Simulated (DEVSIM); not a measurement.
Structure: abrupt CdTe p-n junction, at 300 K.

Layer 1 from the left is CdTe, thickness (μm) 0.100, Na (cm⁻³) 9.7e16, τn (s) 3.8e-10, τp (s) 3.8e-10. Layer 2 from the left is CdTe, thickness (μm) 9.30, Nd (cm⁻³) 1.2e17, τn (s) 3.8e-10, τp (s) 3.8e-10.

Left contact: ohmic. Right contact: ohmic. Voltage is applied to the left contact. Recombination: SRH at mid-gap, radiative, Auger. Mobility is μmin + (μ − μmin)/(1 + (N/Nref)^α).

This is a model device: material constants are rounded textbook-type values typed into the input, and sizes, dopings and lifetimes were drawn at random. Values at 300 K.

CdTe: gap (eV) 1.5, affinity (eV) 4.28, permittivity 10.2, Nc (cm⁻³) 8e17, Nv (cm⁻³) 1.8e19, μn (cm²/Vs) 1000, μp (cm²/Vs) 80, μn,min 100, μp,min 10, Nref,n 1e17, Nref,p 1e17, αn 0.6, αp 0.6, B (cm³/s) 1e-10, Cn (cm⁶/s) 1e-30, Cp (cm⁶/s) 1e-30.

Simulated with DEVSIM: 1D drift-diffusion, Boltzmann statistics, complete ionisation; no tunnelling, impact ionisation, image-force lowering or self-heating.

Problem. What does the simulation give for the potential step across the device at zero bias, the dark forward voltage at 100 A/cm², the dark forward voltage at 1 A/cm²?

Solution. potential step across the device at zero bias 1.316 V; dark forward voltage at 100 A/cm² 1.173 V; dark forward voltage at 1 A/cm² 1.034 V.
